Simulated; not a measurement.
**VPt2, response to strain**

Take VPt2 (space group Immm, No. 71; a = 2.710 Å, b = 3.782 Å, c = 8.301 Å; relaxed with 0.1 eV smearing) as the base. Axes: x, y, z lie along a, b, c of the conventional cell.

Strains are applied to the cell and any free atomic positions relax; under biaxial strain the out-of-plane vector relaxes too.

All numbers come from PBEsol, PAW, 420 eV (spin-orbit coupling left out).

Notes on the quantities. pressure: mean of the normal stresses, compression positive; energy relative to the base: free energy F.

| variant | pressure | shortest interatomic distance | energy relative to the base |
|---|---|---|---|
| base | 0.0 GPa | 5.045 bohr | 0 meV/atom |
| biaxial strain −1.52 %, plane normal [001], relaxed out of plane | 5.4 GPa | 5.016 bohr | +11 meV/atom |
| biaxial strain −0.55 %, plane normal [001], relaxed out of plane | 1.9 GPa | 5.049 bohr | +1.4 meV/atom |
| biaxial strain +1.86 %, plane normal [001], relaxed out of plane | -5.8 GPa | 5.031 bohr | +15 meV/atom |
| biaxial strain +2.76 %, plane normal [001], relaxed out of plane | -8.3 GPa | 5.027 bohr | +32 meV/atom |
| isotropic strain −5.74 % | 75.8 GPa | 4.774 bohr | +0.459 eV/atom |
| uniaxial strain ε_yy = +0.94 % | -2.6 GPa | 5.056 bohr | +1.5 meV/atom |

No phonon test of stability was made. Starting moments died away, wholly or in part, for the base; another magnetic solution may exist. The final runs are not spin-polarised.
